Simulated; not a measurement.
SnO, response to strain

Base system: SnO in the litharge type structure (space group P4/nmm, No. 129; a = 3.836 Å, c = 4.757 Å; layered, stacked along the Cartesian z axis). Axes: x, y, z lie along a, b, c of the conventional cell.

Strains are applied to the cell and any free atomic positions relax; under biaxial strain the out-of-plane vector relaxes too.

The values are results of PBE-D3(BJ) (plane waves to 420 eV, PAW, no spin-orbit coupling), earlier PAW set, not measurements.

Notes on the quantities. pressure: mean of the normal stresses, compression positive.

```tsv
change	pressure	shortest interatomic distance
base	0.0 GPa	2.241 Å
biaxial strain −1.94 %, plane normal [001], relaxed out of plane	2.3 GPa	2.222 Å
biaxial strain −0.59 %, plane normal [001], relaxed out of plane	0.7 GPa	2.235 Å
biaxial strain +1.35 %, plane normal [001], relaxed out of plane	-1.4 GPa	2.254 Å
biaxial strain +1.64 %, plane normal [001], relaxed out of plane	-1.7 GPa	2.256 Å
isotropic strain −4.55 %	9.0 GPa	2.189 Å
isotropic strain −3.61 %	6.5 GPa	2.201 Å
isotropic strain +1.18 %	-1.6 GPa	2.254 Å
uniaxial strain ε_yy = −0.77 %	0.5 GPa	2.234 Å
uniaxial strain ε_zz = +4.02 %	-0.7 GPa	2.244 Å
```

Stability against distortions was not tested. All final runs are without spin polarisation.

The program is an electronic-structure code.
